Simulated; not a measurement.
Consider this model of amorphous Si₂₄O₄₇H.

```xyz
72
Lattice="10.2600 0.0000 0.0000 0.0000 10.2600 0.0000 0.0000 0.0000 10.2600" Properties=species:S:1:pos:R:3 pbc="T T T"
Si     3.4287     8.7873     9.0556
Si     7.2598     4.2643     2.8873
Si     9.2790     7.3243     5.3918
Si     7.0772     0.7114     9.3206
Si     2.6982     3.5756     3.9685
Si     8.2986     7.1040     2.6187
Si     2.9541     0.7218     5.4341
Si     6.4428     8.2835     9.0174
Si     0.2144     6.1589     0.5577
Si     0.0373     8.9863     9.8042
Si     3.0123     6.9290     1.4322
Si     4.3413     4.4215     2.4991
Si     3.5823     9.5262     2.7314
Si     3.0258     4.3266     7.9721
Si     0.1738     9.9858     6.7297
Si     7.1030     3.6122     5.9717
Si     0.9622     3.2978     9.7740
Si     6.4697     6.5783     6.6317
Si     6.5240     9.2431     1.4589
Si     9.1615     2.2555     7.7204
Si     1.3621     5.4091     5.6887
Si     1.7448     0.3450     0.4203
Si     5.0092     1.8876     7.3408
Si     3.5484     6.9869     6.8133
O      8.4782     3.5974     2.0637
O      3.1213     7.9667     2.6776
O      6.9697     0.3642     0.6675
O      9.8088     8.7593     5.8912
O      0.3754     7.3233     9.6587
O      4.0727     4.5243     4.1541
O      4.0980     3.1732     7.6779
O      1.1920     1.9111     0.3729
O      5.1174     9.6177     2.1783
O      1.5367     6.2470     1.4972
O      2.5311     0.1681     1.8529
O      7.5967     8.5924     2.5108
O      6.4408     8.0140     0.3625
O      7.7027     7.1762     5.7644
O      2.3925     4.0101     9.4390
O      3.7580     5.7768     7.9144
O      0.0507     4.5511     0.1411
O      2.8338     8.2079     7.6451
O      1.5789     0.1455     6.0470
O      4.1459     5.7713     1.6128
O      8.4637     3.4416     6.8592
O      4.0705     0.7721     6.6208
O      5.8184     3.8216     2.2191
O      7.4440     9.5218     8.6029
O      2.8532     0.0011     9.4786
O      2.4955     6.5954     5.6334
O     10.1631     6.0722     5.9758
O      0.2571     2.8239     8.3920
O      9.0928     6.5756     1.2996
O      5.6948     1.3488     8.7202
O      6.7785     6.9293     8.2089
O      1.3835     4.4919     4.3261
O      3.0238     3.3905     2.3402
O      7.4189     3.6663     4.3916
O      1.8109     4.3883     6.8809
O      0.3223     9.5564     8.2871
O      3.5317    10.0106     4.2712
O      8.2657     1.7637     9.0048
O      4.9922     8.9141     8.7011
O      3.2217     7.7373     0.0330
O      7.2295     5.9154     2.9637
O      6.1560     2.3227     6.2693
O      6.3717     4.9766     6.4643
O      9.4251     7.2680     3.7766
O      9.4500     1.0283     6.6891
O      5.0450     7.2827     6.2061
O      2.6750     2.2042     4.8109
H      8.8430     3.9943     1.2533
```

Method: PBE, scalar-relativistic without spin-orbit coupling (plane waves to 420 eV, PAW). The usual formal charges leave 3 electrons over, so the level spacing at the Fermi energy parts defect or band states and needn't be the band gap. In the spin-polarised cell the level spacing at the Fermi energy can part levels of unlike spin.

Preparation: random packing, a CHGNet melt and quench, and a DFT relaxation. O atoms were pushed apart under 1.9 Å during the dynamics, to hinder bonds among them. The hot cell started wider than the set density and was brought back towards it in steps. It is the lowest in DFT energy of 2 quenches. It is a model cell: composition and starting density were chosen by hand, and all elements were melted together. No dispersion term was used. Its density started from a set value of 2.19 and ended at 2.19 g/cm³. The simulated quench (nominally 530 K/ps over its main leg) is rapid and tends to freeze in more defects than a deposited or slowly cooled glass has. Values belong to this one cell and scatter from quench to quench. The volume was held where the preparation left it, at a PBE pressure of 0.7 GPa. Stress components on the final sampling reach 1.6 GPa. Cycles of charging lowered its energy after that relaxation.

Bonds are counted up to Si-Si 2.60 Å, Si-O 1.90 Å, Si-H 1.70 Å, O-O 1.58 Å, O-H 1.16 Å, H-H 0.90 Å. Two cations that share two anions don't count as bonded, nor two that share one unless they lie closer than Si-Si 2.38 Å.

### Question
Give the coordination numbers, mean bond lengths and angles.

### Answer

The mean coordination of Si by anions is 3.88 (1 with 2, 1 with 3, 22 with 4); one Si-Si bond joins the two Si atoms that have fewer than 4 anions, and the mean coordination of O comes out as 2.00 (47 with 2). The mean coordination of H is 1.00 (1 with 1) and the mean Si-O bond is 1.635 Å (spread 0.018 Å, 93 counted). The mean Si-Si bond is 2.511 Å (spread 0.000 Å, 1 counted), the bond angle at Si comes out as mean 109.3°, spread 5.1° and the bond angle at O is mean 138.1°, spread 17.7°.

### Question
Counting Si-Si bonds as well as bonds to anions, which atoms depart from the most common coordination of their element?

### Answer
Si10 has 3 (O60 1.65 Å, O29 1.70 Å, Si22 2.51 Å).
